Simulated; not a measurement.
Starting structure for H on the 1x1 (100) surface of beta Ga2O3 (cut with top plane Ga + 2 O), one in a 1x1 cell, started at the site 'top O'.

Host crystal: beta Ga2O3, with a band gap (PBE, scalar-relativistic without spin-orbit coupling).

```yaml
crystal:
  lattice:
    - [3.08342, 0.00000, 0.00000]
    - [0.00000, 5.87726, 0.00000]
    - [0.00000, 0.00000, 29.50000]
  atoms:
    - { symbol: O, position: [0.50000, 0.71473, 0.32740] }
    - { symbol: O, position: [0.50000, 0.28361, 0.32800] }
    - { symbol: Ga, position: [0.00000, 0.49961, 0.33711] }
    - { symbol: Ga, position: [0.50000, 0.99844, 0.35756] }
    - { symbol: O, position: [0.00000, 0.99641, 0.39383] }
    - { symbol: O, position: [0.00000, 0.50340, 0.40229] }
    - { symbol: Ga, position: [0.50000, 0.49755, 0.43713] }
    - { symbol: Ga, position: [0.00000, 0.01015, 0.46104] }
    - { symbol: O, position: [0.50000, 0.21809, 0.46594] }
    - { symbol: O, position: [0.50000, 0.77578, 0.46860] }
    - { symbol: O, position: [0.00000, 0.97675, 0.53140] }
    - { symbol: O, position: [0.00000, 0.53445, 0.53406] }
    - { symbol: Ga, position: [0.50000, 0.74239, 0.53896] }
    - { symbol: Ga, position: [0.00000, 0.25499, 0.56287] }
    - { symbol: O, position: [0.50000, 0.24913, 0.59771] }
    - { symbol: O, position: [0.50000, 0.75613, 0.60617] }
    - { symbol: Ga, position: [0.00000, 0.75409, 0.64244] }
    - { symbol: Ga, position: [0.50000, 0.25292, 0.66289] }
    - { symbol: O, position: [0.00000, 0.46892, 0.67200] }
    - { symbol: O, position: [0.00000, 0.03780, 0.67260] }
    - { symbol: H, position: [0.00000, 0.03780, 0.70582] }
```

Computed with PBE (plane waves to 420 eV, PAW).

Model: 21-atom slab, 10.2 Å thick at the start under the adsorbate (thin: gaps and levels are the slab's own), 6x4x1 mesh, Fermi-Dirac 0.01 eV, dipole correction, 10 atoms held, the rest relaxed; held to the start's symmetry, so lower structures may exist; spin-polarised, no spin-orbit, no U, no dispersion correction. Held atoms (counted from 1): 1, 2, 3, 4, 5, 6, 7, 8, 9, 10.

Which atoms move most when this structure relaxes, how far, and what energy is gained?

the energy falls by 0.58 eV. The run ends with a moment of 0.1 μB a cell, a value that depends on the mesh. At the end it is bonded to O. In PBE it is, or lies within 0.03 eV of, the lowest of the starts that converged. Moves over a fifth of the largest (Å, atoms counted from 1):

```tsv
atom	Δx	Δy	Δz
H21	0.00	-0.42	0.16
O20	0.00	-0.16	0.19
Ga18	0.00	0.16	0.18
O15	0.00	-0.02	0.15
O19	0.00	0.06	0.12
Ga17	0.00	-0.08	-0.08
Ga14	0.00	-0.03	0.08
```

Path of the relaxation:

| step | E − E_final (eV) | largest force component (eV/Å) |
|---|---|---|
| 1 | 0.581 | 2.981 |
| 2 | 0.194 | 1.532 |
| 3 | 0.018 | 0.672 |
| 4 | 0.004 | 0.399 |
| 5 | 0.000 | 0.072 |
| 6 | 0.000 | 0.030 |
| 7 | 0.000 | 0.007 |
